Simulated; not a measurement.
zinc blende BeS, (001) cell, strained to BeSe (held in plane at the lattice of BeSe): strain +6.20 and +6.20 % in plane, -5.06 % along the normal after relaxing.

```
CELL_PARAMETERS angstrom
      3.66152     0.00000     0.00000
      0.00000     3.66152     0.00000
      0.00000     0.00000     4.62913
ATOMIC_POSITIONS crystal
  Be 0.00000 0.00000 0.00000
  S  0.50000 0.00000 0.25000
  Be 0.50000 0.50000 0.50000
  S  0.00000 0.50000 0.75000
```

Methods: PBE (plane waves to 420 eV, PAW); HSE06 (plane waves to 420 eV, PAW). Geometries and values that name no level are of the first. No spin–orbit coupling; PBE gaps are too small against experiment. Its k-point mesh 9×9×7, Fermi–Dirac width 0.01 eV. HSE06 ran on meshes of its own (6×6×4); its edges and gaps are taken over the mesh and over extra points off it, mostly where PBE has its edges.

All levels ran on one geometry.

```
level   mesh  gap (eV)  valence edge over the mean potential (eV)  conduction edge (eV)
-----  -----  --------  -----------------------------------------  --------------------
PBE    9×9×7      2.54                                       2.44                  4.98
HSE06  6×6×4       [?]                                        [?]                   [?]
```

What belongs in the gaps?


- HSE06, gap (eV): 3.48
- HSE06, valence edge over the mean potential (eV): 1.79
- HSE06, conduction edge (eV): 5.27
